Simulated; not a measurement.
The reference is Ca(OH)2 (space group P-3m1, No. 164; a = 3.561 Å, c = 4.768 Å; layered).

Levels (PAW): PBEsol (420 eV, without spin-orbit coupling); HSE06 (420 eV, no SOC).

Its gap is 4.19 eV with PBEsol and 6.11 eV with HSE06.

The change: a hydrostatic pressure of 75 GPa.

With PBEsol the gap becomes 4.04 eV.

If the HSE06 correction stayed the same, what would the HSE06 gap be, and what does the HSE06 run give?

A rigid correction of +1.92 eV gives 5.96 eV. The HSE06 run gives 6.07 eV, so the correction itself changes by +0.11 eV.

Single points use the geometry relaxed with PBEsol. HSE06 was sampled on its mesh, a few special points and the semilocal edge points, so its gap is an upper bound. Load acts through the strain it causes; cell and atoms are relaxed under it. No phonon test of stability was made. Competing high-pressure phases were not computed. No dispersion term is included in the PBEsol runs.
